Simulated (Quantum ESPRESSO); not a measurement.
Worked example: self-consistent single point of LiZn (Fd-3m, 4 atoms in the cell) in Quantum ESPRESSO

Level of theory: PBEsol, PseudoDojo standard norm-conserving (PBESOL) pseudopotentials (plane waves; Quantum ESPRESSO).

This input was run:

```fortran
&control
 calculation = 'scf'
 prefix = 'scf'
 outdir = './out'
 pseudo_dir = './'
 tprnfor = .true.
 tstress = .true.
/
&system
 ibrav = 0
 nat = 4
 ntyp = 2
 ecutwfc = 85
 occupations = 'smearing'
 smearing = 'gaussian'
 degauss = 0.0036749
/
&electrons
 conv_thr = 1.0e-11
 mixing_beta = 0.3
/
ATOMIC_SPECIES
Li     6.9400  Li.upf
Zn    65.3800  Zn.upf
CELL_PARAMETERS angstrom
   0.0000000000     3.0318250000     3.0318250000
   3.0318250000     0.0000000000     3.0318250000
   3.0318250000     3.0318250000     0.0000000000
ATOMIC_POSITIONS crystal
Li    0.2500000000    0.2500000000    0.2500000000
Li    0.0000000000    0.0000000000    0.0000000000
Zn    0.7500000000    0.7500000000    0.7500000000
Zn    0.5000000000    0.5000000000    0.5000000000
K_POINTS automatic
8 8 8  0 0 0
```

Log, with long lists cut:

```
     Message from routine setup:
     using ibrav=0 with symmetry is DISCOURAGED, use correct ibrav instead
     G-vector sticks info
     --------------------
     sticks:   dense  smooth     PW     G-vecs:    dense   smooth      PW
     Sum        1531    1531    439                39693    39693    6183

     bravais-lattice index     =            0
     lattice parameter (alat)  =       8.1025  a.u.
     unit-cell volume          =     376.1309 (a.u.)^3
     number of atoms/cell      =            4
     number of atomic types    =            2
     number of electrons       =        46.00
     number of Kohn-Sham states=           28
     kinetic-energy cutoff     =      85.0000  Ry
     charge density cutoff     =     340.0000  Ry
     scf convergence threshold =      1.0E-11
     mixing beta               =       0.3000
     number of iterations used =            8  plain     mixing
     Exchange-correlation= PBESOL
                           (   1   4  10   8   0   0   0)

     crystal axes: (cart. coord. in units of alat)
               a(1) = (   0.000000   0.707107   0.707107 )
               a(2) = (   0.707107   0.000000   0.707107 )
               a(3) = (   0.707107   0.707107   0.000000 )

     reciprocal axes: (cart. coord. in units 2 pi/alat)
               b(1) = ( -0.707107  0.707107  0.707107 )
               b(2) = (  0.707107 -0.707107  0.707107 )
               b(3) = (  0.707107  0.707107 -0.707107 )

     ./Li.upf
     Pseudo is Norm-conserving, Zval =  3.0
     Using radial grid of 1944 points,  4 beta functions with:

     ./Zn.upf
     Pseudo is Norm-conserving + core correction, Zval = 20.0
     Using radial grid of 1312 points,  6 beta functions with:

     atomic species   valence    mass     pseudopotential
     Li                3.00     6.94000     Li( 1.00)
     Zn               20.00    65.38000     Zn( 1.00)

     48 Sym. Ops., with inversion, found (24 have fractional translation)

   Cartesian axes

     site n.     atom                  positions (alat units)
         1        Li     tau(   1) = (   0.3535534   0.3535534   0.3535534  )
         2        Li     tau(   2) = (   0.0000000   0.0000000   0.0000000  )
         3        Zn     tau(   3) = (   1.0606602   1.0606602   1.0606602  )
         4        Zn     tau(   4) = (   0.7071068   0.7071068   0.7071068  )

     number of k points=    29  Gaussian smearing, width (Ry)=  0.0037
                       cart. coord. in units 2pi/alat
        k(    1) = (   0.0000000   0.0000000   0.0000000), wk =   0.0039062
        k(    2) = (   0.0883883   0.0883883  -0.0883883), wk =   0.0312500
        k(    3) = (   0.1767767   0.1767767  -0.1767767), wk =   0.0312500
   [... 26 lines left out ...]

     Dense  grid:    39693 G-vectors     FFT dimensions: (  48,  48,  48)

     Initial potential from superposition of free atoms

     starting charge      45.9902, renormalised to      46.0000

     Self-consistent Calculation

     iteration #  1     ecut=    85.00 Ry     beta= 0.30
     Davidson diagonalization with overlap
     ethr =  1.00E-02,  avg # of iterations =  3.6

     Threshold (ethr) on eigenvalues was too large:
     Diagonalizing with lowered threshold

     Davidson diagonalization with overlap
     ethr =  3.70E-04,  avg # of iterations =  1.8

     total energy              =    -864.32063999 Ry
     estimated scf accuracy    <       0.17854123 Ry

     iteration #  2     ecut=    85.00 Ry     beta= 0.30
     Davidson diagonalization with overlap
     ethr =  3.88E-04,  avg # of iterations =  2.0

     total energy              =    -864.34301312 Ry
     estimated scf accuracy    <       0.00992999 Ry

     iteration #  3     ecut=    85.00 Ry     beta= 0.30
     Davidson diagonalization with overlap
     ethr =  2.16E-05,  avg # of iterations =  3.4

     total energy              =    -864.34348208 Ry
     estimated scf accuracy    <       0.00223016 Ry

   [... 7 blocks of this kind left out ...]

     iteration # 11     ecut=    85.00 Ry     beta= 0.30
     Davidson diagonalization with overlap
     ethr =  7.06E-13,  avg # of iterations =  2.0

     total energy              =    -864.34373793 Ry
     estimated scf accuracy    <          6.1E-11 Ry

     iteration # 12     ecut=    85.00 Ry     beta= 0.30
     Davidson diagonalization with overlap
     ethr =  1.33E-13,  avg # of iterations =  2.0

     End of self-consistent calculation

          k = 0.0000 0.0000 0.0000 (  4957 PWs)   bands (ev):

  -116.8422-116.8388 -71.1504 -71.1504 -71.1504 -71.1373 -71.1373 -71.1373
   -36.2929 -36.2258   1.0540   1.6519   1.6519   1.6519   1.6744   1.6744
     2.0968   2.0968   2.0968   2.3225   2.3225  12.4981  12.4981  12.4981
    12.6246  12.6246  12.6246  14.4360

          k = 0.0884 0.0884-0.0884 (  4987 PWs)   bands (ev):

  -116.8421-116.8389 -71.1506 -71.1506 -71.1503 -71.1375 -71.1371 -71.1371
   -36.2909 -36.2277   1.1903   1.6147   1.6147   1.6592   1.7245   1.7245
     2.0942   2.0942   2.1111   2.3231   2.3231  10.1741  11.6450  11.6450
    13.4094  13.7165  13.7165  14.6498

   [... 27 blocks of this kind left out ...]

     the Fermi energy is     8.8683 ev

!    total energy              =    -864.34373793 Ry
     estimated scf accuracy    <          3.1E-12 Ry
     smearing contrib. (-TS)   =      -0.00002224 Ry
     internal energy E=F+TS    =    -864.34371569 Ry

     The total energy is F=E-TS. E is the sum of the following terms:
     one-electron contribution =    -696.10410954 Ry
     hartree contribution      =     351.42539011 Ry
     xc contribution           =     -95.49578841 Ry
     ewald contribution        =    -424.16920785 Ry

     convergence has been achieved in  12 iterations

     Forces acting on atoms (cartesian axes, Ry/au):

     atom    1 type  1   force =     0.00000000    0.00000000    0.00000000
   [... zero for the other atoms too ...]

     Total force =     0.000000     Total SCF correction =     0.000000

          total   stress  (Ry/bohr**3)                   (kbar)     P=       -4.10
  -0.00002790   0.00000000   0.00000000           -4.10        0.00        0.00
   0.00000000  -0.00002790   0.00000000            0.00       -4.10        0.00
   0.00000000   0.00000000  -0.00002790            0.00        0.00       -4.10

   JOB DONE.
```

The run converged in 12 iterations.

The starting cell comes from a database of computed structures (which also holds hypothetical and non-ambient phases and stackings), without a prior relaxation at this level.

Cost on one core of a shared machine: roughly 70 s.
